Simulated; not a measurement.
Data:

```
CELL_PARAMETERS angstrom
      5.57645    -0.33694    -0.33694
     -0.33694     5.57645    -0.33694
     -0.33694    -0.33694     5.57645
ATOMIC_POSITIONS crystal
  Cs 0.00000 0.00000 0.00000
  Pb 0.50000 0.50000 0.50000
  Cl 0.00000 0.50000 0.50000
  Cl 0.50000 0.00000 0.50000
  Cl 0.50000 0.50000 0.00000
```

These are PBEsol with spin-orbit coupling, rigid bands (plane waves, PAW) values and carry that method's errors. Condition of this run: uniaxial stress along [111] of 2 GPa (compression positive) (the target of the relaxation). Cell: cell and atoms relaxed with PBEsol, then loaded as said. With one formula unit in the cell, the octahedra can't tilt as they do in the low-temperature phases.

Question: Predict the conductivity mass of dilute holes along the Cartesian x axis (n e² τ/σxx) at 300 K.

Answer: 0.134 mₑ, and the same along y and z. Along the stress axis [111] the holes are heavier than across it.

Question: What conductivity effective mass do dilute electrons have along x at 300 K?

Answer: 0.156 mₑ.

Question: And the band gap?

Answer: 0.46 eV at this level; semilocal functionals usually fall short of the measured gap.

Rigid bands, one relaxation time for all states, no polarons.
